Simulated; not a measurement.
Start of a relaxation of fcc Cu (0 0 1) on tetragonal BaTiO3 (0 0 1) (film strained to the substrate, faces as cut), prepared with a machine-learned potential:

```yaml
crystal:
  lattice:
    - [5.63666, 0.00000, 0.00005]
    - [0.00000, 5.63666, -0.00177]
    - [0.00026, -0.94869, 29.46406]
  atoms:
    - { symbol: Ba, position: [0.49972, 0.51210, 0.05437] }
    - { symbol: Ba, position: [0.00188, 0.01314, 0.05443] }
    - { symbol: Ti, position: [0.50120, 0.02420, 0.12451] }
    - { symbol: Ti, position: [0.00031, 0.52499, 0.12450] }
    - { symbol: O, position: [0.50250, 0.01105, 0.06234] }
    - { symbol: O, position: [0.99880, 0.51556, 0.06233] }
    - { symbol: O, position: [0.75039, 0.27443, 0.12951] }
    - { symbol: O, position: [0.25040, 0.77440, 0.12957] }
    - { symbol: O, position: [0.25067, 0.27433, 0.12918] }
    - { symbol: O, position: [0.75066, 0.77454, 0.12993] }
    - { symbol: Ba, position: [0.50044, 0.53704, 0.19811] }
    - { symbol: Ba, position: [0.00071, 0.03718, 0.19811] }
    - { symbol: Ti, position: [0.50056, 0.05333, 0.26689] }
    - { symbol: Ti, position: [0.00050, 0.55330, 0.26691] }
    - { symbol: O, position: [0.50027, 0.03576, 0.20420] }
    - { symbol: O, position: [0.00075, 0.53531, 0.20423] }
    - { symbol: O, position: [0.74944, 0.29186, 0.27305] }
    - { symbol: O, position: [0.24945, 0.79183, 0.27309] }
    - { symbol: O, position: [0.25166, 0.29181, 0.27311] }
    - { symbol: O, position: [0.75164, 0.79184, 0.27304] }
    - { symbol: Ba, position: [0.50034, 0.55989, 0.34077] }
    - { symbol: Ba, position: [0.00061, 0.05986, 0.34078] }
    - { symbol: Ti, position: [0.50030, 0.07459, 0.41000] }
    - { symbol: Ti, position: [0.99973, 0.57466, 0.41011] }
    - { symbol: O, position: [0.50104, 0.05762, 0.34786] }
    - { symbol: O, position: [0.00018, 0.55745, 0.34788] }
    - { symbol: O, position: [0.74942, 0.31510, 0.41699] }
    - { symbol: O, position: [0.25002, 0.81431, 0.41690] }
    - { symbol: O, position: [0.25165, 0.31418, 0.41693] }
    - { symbol: O, position: [0.75233, 0.81508, 0.41694] }
    - { symbol: Ba, position: [0.49904, 0.58201, 0.48444] }
    - { symbol: Ba, position: [0.00047, 0.08282, 0.48445] }
    - { symbol: Ti, position: [0.50036, 0.09777, 0.55357] }
    - { symbol: Ti, position: [0.99806, 0.59829, 0.55380] }
    - { symbol: O, position: [0.50088, 0.07711, 0.49165] }
    - { symbol: O, position: [0.99749, 0.57769, 0.49178] }
    - { symbol: O, position: [0.77368, 0.29988, 0.56121] }
    - { symbol: O, position: [0.21962, 0.85725, 0.56056] }
    - { symbol: O, position: [0.27627, 0.35549, 0.56057] }
    - { symbol: O, position: [0.71905, 0.80120, 0.56099] }
    - { symbol: Cu, position: [0.87942, 0.89191, 0.69386] }
    - { symbol: Cu, position: [0.48479, 0.08288, 0.69078] }
    - { symbol: Cu, position: [0.67347, 0.47990, 0.69408] }
    - { symbol: Cu, position: [0.29259, 0.68898, 0.69397] }
    - { symbol: Cu, position: [0.08881, 0.27296, 0.69416] }
    - { symbol: Cu, position: [0.98251, 0.57236, 0.64014] }
    - { symbol: Cu, position: [0.59789, 0.77508, 0.62932] }
    - { symbol: Cu, position: [0.78910, 0.18484, 0.63055] }
    - { symbol: Cu, position: [0.37456, 0.38065, 0.63093] }
    - { symbol: Cu, position: [0.18322, 0.96168, 0.63004] }
    - { symbol: Cu, position: [0.88328, 0.90201, 0.81943] }
    - { symbol: Cu, position: [0.48241, 0.10307, 0.81973] }
    - { symbol: Cu, position: [0.68304, 0.50314, 0.81934] }
    - { symbol: Cu, position: [0.28184, 0.70177, 0.81928] }
    - { symbol: Cu, position: [0.08189, 0.30311, 0.81923] }
    - { symbol: Cu, position: [0.98264, 0.59242, 0.75530] }
    - { symbol: Cu, position: [0.58364, 0.79432, 0.75694] }
    - { symbol: Cu, position: [0.78134, 0.19327, 0.75679] }
    - { symbol: Cu, position: [0.38214, 0.39129, 0.75677] }
    - { symbol: Cu, position: [0.18405, 0.99168, 0.75690] }
    - { symbol: Cu, position: [0.87968, 0.92263, 0.94311] }
    - { symbol: Cu, position: [0.48227, 0.12401, 0.94479] }
    - { symbol: Cu, position: [0.68491, 0.52306, 0.94347] }
    - { symbol: Cu, position: [0.28202, 0.72443, 0.94441] }
    - { symbol: Cu, position: [0.08372, 0.32310, 0.94474] }
    - { symbol: Cu, position: [0.98404, 0.61234, 0.88215] }
    - { symbol: Cu, position: [0.58062, 0.81282, 0.88210] }
    - { symbol: Cu, position: [0.78260, 0.21311, 0.88224] }
    - { symbol: Cu, position: [0.38213, 0.41273, 0.88261] }
    - { symbol: Cu, position: [0.18292, 0.01407, 0.88250] }
```

Calculation: PBE (plane waves to 420 eV, PAW). Spin–orbit coupling is left out; the runs are not spin-polarised. Its k-point mesh 5×5×1, Fermi–Dirac width 0.05 eV.

Held fixed: cell quantities a, b, gamma; free forces relaxed under 0.04 eV/Å.

What does it relax into, and how much energy is released?

The energy falls by 0.223 eV, and the end has space group P1.

```yaml
crystal:
  lattice:
    - [5.63665, -0.00001, 0.01129]
    - [-0.00001, 5.63664, 0.01251]
    - [0.05901, -0.87404, 29.42479]
  atoms:
    - { symbol: Ba, position: [0.50291, 0.52397, 0.05683] }
    - { symbol: Ba, position: [0.00335, 0.02347, 0.05681] }
    - { symbol: Ti, position: [0.50170, 0.03582, 0.12514] }
    - { symbol: Ti, position: [0.00174, 0.53544, 0.12516] }
    - { symbol: O, position: [0.50259, 0.01882, 0.06402] }
    - { symbol: O, position: [0.00360, 0.51647, 0.06410] }
    - { symbol: O, position: [0.75052, 0.27642, 0.13083] }
    - { symbol: O, position: [0.25079, 0.77631, 0.13072] }
    - { symbol: O, position: [0.25269, 0.27623, 0.13092] }
    - { symbol: O, position: [0.75281, 0.77646, 0.13063] }
    - { symbol: Ba, position: [0.50017, 0.54178, 0.19891] }
    - { symbol: Ba, position: [0.00026, 0.04174, 0.19893] }
    - { symbol: Ti, position: [0.49878, 0.05868, 0.26767] }
    - { symbol: Ti, position: [0.99872, 0.55877, 0.26762] }
    - { symbol: O, position: [0.50025, 0.03637, 0.20554] }
    - { symbol: O, position: [0.99990, 0.53665, 0.20549] }
    - { symbol: O, position: [0.74724, 0.28778, 0.27389] }
    - { symbol: O, position: [0.24700, 0.78799, 0.27382] }
    - { symbol: O, position: [0.25027, 0.28799, 0.27384] }
    - { symbol: O, position: [0.75005, 0.78777, 0.27387] }
    - { symbol: Ba, position: [0.49715, 0.55818, 0.34126] }
    - { symbol: Ba, position: [0.99721, 0.05810, 0.34127] }
    - { symbol: Ti, position: [0.49596, 0.07471, 0.40994] }
    - { symbol: Ti, position: [0.99546, 0.57416, 0.40947] }
    - { symbol: O, position: [0.49684, 0.05126, 0.34766] }
    - { symbol: O, position: [0.99731, 0.55187, 0.34740] }
    - { symbol: O, position: [0.74293, 0.30498, 0.41597] }
    - { symbol: O, position: [0.24516, 0.80074, 0.41626] }
    - { symbol: O, position: [0.24533, 0.30154, 0.41614] }
    - { symbol: O, position: [0.74918, 0.80412, 0.41609] }
    - { symbol: Ba, position: [0.49283, 0.57278, 0.48364] }
    - { symbol: Ba, position: [0.99528, 0.07300, 0.48361] }
    - { symbol: Ti, position: [0.49551, 0.08838, 0.55116] }
    - { symbol: Ti, position: [0.98977, 0.59141, 0.55281] }
    - { symbol: O, position: [0.49645, 0.06729, 0.48874] }
    - { symbol: O, position: [0.99169, 0.56553, 0.49074] }
    - { symbol: O, position: [0.77288, 0.27950, 0.55935] }
    - { symbol: O, position: [0.20884, 0.85060, 0.55839] }
    - { symbol: O, position: [0.27947, 0.34717, 0.55885] }
    - { symbol: O, position: [0.70878, 0.78350, 0.55892] }
    - { symbol: Cu, position: [0.88329, 0.90090, 0.69370] }
    - { symbol: Cu, position: [0.48859, 0.08754, 0.68888] }
    - { symbol: Cu, position: [0.67562, 0.48349, 0.69379] }
    - { symbol: Cu, position: [0.30094, 0.69352, 0.69369] }
    - { symbol: Cu, position: [0.09322, 0.27560, 0.69378] }
    - { symbol: Cu, position: [0.98883, 0.58094, 0.64293] }
    - { symbol: Cu, position: [0.61533, 0.77982, 0.62650] }
    - { symbol: Cu, position: [0.79220, 0.20442, 0.62697] }
    - { symbol: Cu, position: [0.36291, 0.38066, 0.62709] }
    - { symbol: Cu, position: [0.19188, 0.95239, 0.62660] }
    - { symbol: Cu, position: [0.88670, 0.90635, 0.81979] }
    - { symbol: Cu, position: [0.48549, 0.10652, 0.82004] }
    - { symbol: Cu, position: [0.68550, 0.50720, 0.81976] }
    - { symbol: Cu, position: [0.28548, 0.70531, 0.81977] }
    - { symbol: Cu, position: [0.08460, 0.30636, 0.81972] }
    - { symbol: Cu, position: [0.98694, 0.59733, 0.75563] }
    - { symbol: Cu, position: [0.58824, 0.79942, 0.75691] }
    - { symbol: Cu, position: [0.78479, 0.19855, 0.75686] }
    - { symbol: Cu, position: [0.38555, 0.39528, 0.75684] }
    - { symbol: Cu, position: [0.18905, 0.99596, 0.75687] }
    - { symbol: Cu, position: [0.88312, 0.92366, 0.94421] }
    - { symbol: Cu, position: [0.48356, 0.12464, 0.94619] }
    - { symbol: Cu, position: [0.68270, 0.52496, 0.94443] }
    - { symbol: Cu, position: [0.28278, 0.72432, 0.94504] }
    - { symbol: Cu, position: [0.08231, 0.32397, 0.94561] }
    - { symbol: Cu, position: [0.98475, 0.61483, 0.88270] }
    - { symbol: Cu, position: [0.58371, 0.81607, 0.88294] }
    - { symbol: Cu, position: [0.78381, 0.21570, 0.88309] }
    - { symbol: Cu, position: [0.38347, 0.41449, 0.88325] }
    - { symbol: Cu, position: [0.18525, 0.01591, 0.88319] }
```
